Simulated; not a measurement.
**A computed series for ZrO2: pressure series**

The reference is ZrO2 in the fluorite structure (space group Fm-3m, No. 225; a = 5.116 Å).

Cell and atoms are relaxed at each pressure.

Levels (PAW): PBE (420 eV, no spin-orbit coupling); r2SCAN (500 eV, no spin-orbit coupling).

The base cell above is that of PBE; each level relaxes its own structures.

```json
[
 {"case": "pressure −2 GPa", "band gap, PBE": "3.29 eV", "band gap, r2SCAN": "3.86 eV"},
 {"case": "pressure −1 GPa", "band gap, PBE": "3.31 eV", "band gap, r2SCAN": "3.87 eV"},
 {"case": "pressure 0.3 GPa", "band gap, PBE": "3.32 eV", "band gap, r2SCAN": "3.89 eV"},
 {"case": "pressure 0.7 GPa", "band gap, PBE": "3.33 eV", "band gap, r2SCAN": "3.89 eV"},
 {"case": "pressure 1.5 GPa", "band gap, PBE": "3.33 eV", "band gap, r2SCAN": "3.90 eV"},
 {"case": "pressure 3 GPa", "band gap, PBE": "3.35 eV", "band gap, r2SCAN": "3.92 eV"},
 {"case": "pressure 5 GPa", "band gap, PBE": "3.37 eV", "band gap, r2SCAN": "3.94 eV"},
 {"case": "pressure 7.5 GPa", "band gap, PBE": "3.40 eV", "band gap, r2SCAN": "3.97 eV"},
 {"case": "pressure 10 GPa", "band gap, PBE": "3.43 eV", "band gap, r2SCAN": "4.00 eV"}
]
```

PBE lies below r2SCAN in every row, by 0.57 eV to 0.57 eV. Near ties aside, they put the cases in the same order.

Load acts through the strain it causes; cell and atoms are relaxed under it. Whether these cells are dynamically stable was not tested. Competing high-pressure phases were not computed. This is not the structure that ZrO2 has at room temperature and ambient pressure.
